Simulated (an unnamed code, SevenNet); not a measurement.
## TiO2 (Pbcn, No. 60; start mp-1439; TiO2-II, the known high-pressure phase of α-PbO2 type): equilibrium volume per atom by level of theory

No measured value is used here.

```tsv
level (code)	value (Å³/atom)
SevenNet-l3i5 (SevenNet)	10.53
LDA (unnamed code)	9.87
PBEsol (unnamed code)	10.14
r²SCAN (unnamed code)	10.22
r²SCAN-D4 (unnamed code)	10.15
r²SCAN+rVV10 (unnamed code)	10.15
```

SevenNet-l3i5, LDA, PBEsol, r²SCAN, r²SCAN-D4, r²SCAN+rVV10: the relaxation could not lower the start's symmetry, so the cell can be a saddle point above a distorted one. The unnamed code's density-functional and Hartree–Fock values are scalar-relativistic unless marked +SOC, with PAW data made under PBE.

Machine-learned potentials (SevenNet-l3i5) are trained on DFT data, which may include these solids.

The start mp-1439 is a Materials Project structure.

The unnamed code is a first-principles code.
